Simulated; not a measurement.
**Amorphous alumina (Al42O63)**

Preparation: random packing, a CHGNet melt and quench, and a DFT relaxation. O atoms were pushed apart under 1.9 Å during the dynamics, to hinder bonds among them. The hot cell started wider than the set density and was brought back towards it in steps. It is the lowest in DFT energy of 2 quenches. It is a model cell: composition and starting density were chosen by hand, and all elements were melted together. No dispersion term was used.

Methods: PBE, scalar-relativistic without spin-orbit coupling; r2SCAN, scalar-relativistic without spin-orbit coupling. Geometry, pressure, stress and energy are those of the PBE run. Its sampling: a 2×2×2 Γ-centred mesh; Fermi-Dirac width 0.02 eV; no spin polarisation. Other functionals are single points at the zone centre (r2SCAN at 500 eV), free to take moments where seeds were set. At PBE the levels at the filled edge of the gap are localised (band-tail or defect states), and the nearest spread-out levels lie 4.0 eV apart at the zone centre.

Number of atoms in the cell: 105
Density (volume relaxed, without dispersion): 3.17 g/cm³
Volume per atom: 72.1 bohr³
Pressure on a 2×2×2 Γ-centred mesh: 0.4 kbar
Largest force and stress component on that mesh (the relaxation ran on the zone centre alone): 0.03 eV/Å and 0.0 GPa
Energy relative to corundum (lowest mix at this level among the phases computed, not always the ambient ones): 0.152 eV/atom
Level gap on a 2×2×2 Γ-centred mesh (PBE): 3.28 eV
Level gap at the zone centre (PBE): 3.28 eV
Level gap at the zone centre (r2SCAN): 3.91 eV

Cut-offs for bonds: Al-Al 2.66 Å, Al-O 2.26 Å, O-O 1.58 Å. Two cations that share two anions don't count as bonded, nor two that share one unless they lie closer than Al-Al 2.59 Å.

```
Item                                                               Value
---------------------------------  -------------------------------------
Mean coordination of Al by anions  4.64 (16 with 4, 25 with 5, 1 with 6)
Mean coordination of O              3.10 (2 with 2, 53 with 3, 8 with 4)
Mean Al-O bond                     1.858 Å (spread 0.083 Å, 195 counted)
Bond angle at Al                               mean 106.9°, spread 23.1°
```

Its density started from a set value of 3.19 g/cm³. The quench (nominally 110 K/ps over its main leg) was far faster than any real one, so the model tends to hold more defects than a real film. A cell of this size samples the disorder only roughly. Volume and shape were free in the relaxation.
